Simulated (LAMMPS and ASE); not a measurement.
Interatomic potentials scored against PBE on 5 thermal frames of Ge melt or glass, 64 atoms, from DFT MD at 610 K and 0 GPa (started from the quench; by its diffusion the run was liquid).

Reference: DFT, PBE, plane waves, the unnamed code's default PAW set, run with the unnamed code at one k-point, whose own sampling error enters the misses (most for metals); rms force 0.51 eV/Å, static pressure 0.1 GPa, which carries the basis error of a finite cutoff. Potentials ran in LAMMPS and ASE. The MPtrj networks were trained on PBE and PBE+U, and their training set holds relaxations of crystals, many of these compositions among them. Potentials trained on another functional, or fitted to measurement, also carry the gap between that and the reference.

- SNAP Ge_Zuo_JPCA2020.snap: classical MD, LAMMPS pair style snap, file Ge_Zuo_JPCA2020.snap
- SNAP Ge_Zuo_JPCA2020.quadratic.snap: classical MD, LAMMPS pair style snap, file Ge_Zuo_JPCA2020.quadratic.snap
- SevenNet-0: SevenNet-0, trained on MPtrj
- SiCGe.tersoff-Si(D)-Ge: classical MD, LAMMPS pair style tersoff, file SiCGe.tersoff (SiCGe.tersoff-Si(D)-Ge)
- CHGNet 0.3.0: CHGNet 0.3.0, trained on MPtrj (PBE and PBE+U)
- Ge.tersoff: classical MD, LAMMPS pair style tersoff, file Ge.tersoff
- SevenNet-l3i5: SevenNet-l3i5, trained on MPtrj
- fitted Lennard-Jones: Lennard-Jones 12-6 pair potential, with sigma and epsilon fitted to these very forces
- CHGNet r2SCAN: CHGNet transfer-learned on r2SCAN data

Q: Which of these can stand in for the reference forces here, and which do worse than predicting no force at all?

A: Best of all: SevenNet-l3i5, 39 % of the rms force. Best of those that run as cheap classical or fitted potentials: SNAP Ge_Zuo_JPCA2020.quadratic.snap, 56 %. Within 20 %: none. Worse than zero force: SiCGe.tersoff-Si(D)-Ge, Ge.tersoff. All, as per cent of the rms force: SevenNet-l3i5 39, SevenNet-0 41, SNAP Ge_Zuo_JPCA2020.quadratic.snap 56, CHGNet 0.3.0 62, fitted Lennard-Jones 65, SNAP Ge_Zuo_JPCA2020.snap 77, CHGNet r2SCAN 85, SiCGe.tersoff-Si(D)-Ge 299, Ge.tersoff 387.

Caution: the potential Ge.tersoff is fitted to germanene, a single layer, and not to bulk or liquid Ge.
